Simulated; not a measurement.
**A computed series for TiO2: response to strain**

The reference is TiO2 in the anatase structure (space group I4_1/amd, No. 141; a = 3.7698 Å, c = 9.5517 Å). Axes: x, y, z lie along a, b, c of the conventional cell.

Strains are applied to the cell and any free atomic positions relax.

The values are results of PBEsol (PAW; 420 eV plane waves; without spin-orbit coupling), not measurements.

Candidates:
(a) tensor shear ε_xz = +1.67 %
(b) tensor shear ε_xz = +0.67 %
(c) tensor shear ε_xz = +2.00 %
(d) tensor shear ε_xz = +1.33 %

Notes on the quantities. energy relative to the base: free energy F.

Problem. Order them by energy relative to the base, highest first.

Solution. (c) tensor shear ε_xz = +2.00 % (+2.6 meV/atom), (a) tensor shear ε_xz = +1.67 % (+1.8 meV/atom), (d) tensor shear ε_xz = +1.33 % (+1.2 meV/atom), (b) tensor shear ε_xz = +0.67 % (+0.3 meV/atom)

Whether these cells are dynamically stable was not tested. The final runs are not spin-polarised.
